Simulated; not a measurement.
## A series of runs on VIr₃ (Pm-3m, 4 atoms in the cell)

```yaml
crystal:
  lattice:
    - [3.90373, 0.00000, 0.00000]
    - [0.00000, 3.90373, 0.00000]
    - [0.00000, 0.00000, 3.90373]
  atoms:
    - { symbol: V, position: [0.00000, 0.00000, 0.00000], spin: 2.0 }
    - { symbol: Ir, position: [0.00000, 0.50000, 0.50000] }
    - { symbol: Ir, position: [0.50000, 0.00000, 0.50000] }
    - { symbol: Ir, position: [0.50000, 0.50000, 0.00000] }
```
(The spins are starting values, not results.)

Base run A: LDA (PW92), default PAW files made with PBE, self-consistent single point.

Its settings: basis.ecutwfc = 30.9 Ry; kpoints.mp_grid.grid = 9 9 9; hamiltonian.xc = lda; hamiltonian.pseudopotentials = {kind: paw} (the program's default PAW files); magnetization.spin_polarized = true; scf.occupations.method = cold; scf.occupations.width = 0.02 Ry.

The starting cell comes from a database of published, mostly measured structures (it also holds non-ambient and calculated ones), without a prior relaxation at this level. Its lattice was rescaled by a random factor within 2.5 % of one. The starting moments vanished: the run ended non-magnetic, which need not be the lowest state. The program warned that a starting moment was not kept. In the base run, with a pressure of about -30 GPa the cell is away from its equilibrium volume at this level. The program's pressure includes its estimate of the finite-basis (Pulay) stress.

ΔF is the free energy per atom less that of run A. 

Only run I's mesh, shifted along one axis, lacks the crystal's cubic symmetry, so it needs more k-points.

```json
[
 {"run": "A", "kpoints.mp_grid.grid, kpoints.mp_grid.shift": "9 9 9, default", "ΔF (meV/atom)": "0.00", "pressure (GPa)": "-29.84", "k-points": "35"},
 {"run": "B", "kpoints.mp_grid.grid, kpoints.mp_grid.shift": "6 6 6, default", "ΔF (meV/atom)": "0.58", "pressure (GPa)": "-29.77", "k-points": "20"},
 {"run": "C", "kpoints.mp_grid.grid, kpoints.mp_grid.shift": "6 6 6, 0.5 0.5 0.5", "ΔF (meV/atom)": "-1.02", "pressure (GPa)": "-29.84", "k-points": "10"},
 {"run": "D", "kpoints.mp_grid.grid, kpoints.mp_grid.shift": "7 7 7, default", "ΔF (meV/atom)": "1.12", "pressure (GPa)": "-29.71", "k-points": "20"},
 {"run": "E", "kpoints.mp_grid.grid, kpoints.mp_grid.shift": "7 7 7, 0.5 0.5 0.5", "ΔF (meV/atom)": "-0.42", "pressure (GPa)": "-29.80", "k-points": "20"},
 {"run": "F", "kpoints.mp_grid.grid, kpoints.mp_grid.shift": "8 8 8, default", "ΔF (meV/atom)": "0.08", "pressure (GPa)": "-29.79", "k-points": "35"},
 {"run": "G", "kpoints.mp_grid.grid, kpoints.mp_grid.shift": "8 8 8, 0.5 0.5 0.5", "ΔF (meV/atom)": "-0.82", "pressure (GPa)": "-29.80", "k-points": "20"},
 {"run": "H", "kpoints.mp_grid.grid, kpoints.mp_grid.shift": "9 9 9, 0.5 0.5 0.5", "ΔF (meV/atom)": "0.17", "pressure (GPa)": "-29.76", "k-points": "35"},
 {"run": "I", "kpoints.mp_grid.grid, kpoints.mp_grid.shift": "9 9 9, 0 0 0.5", "ΔF (meV/atom)": "0.46", "pressure (GPa)": "-29.80", "k-points": "75"}
]
```

Run C against A: The free energy goes down by 1.0 meV/atom and the pressure stays at -29.84 GPa.

Run H against A: The free energy hardly moves (within 1 meV/atom) and the pressure hardly changes (-29.84 to -29.76 GPa).

Keys are those of the program.
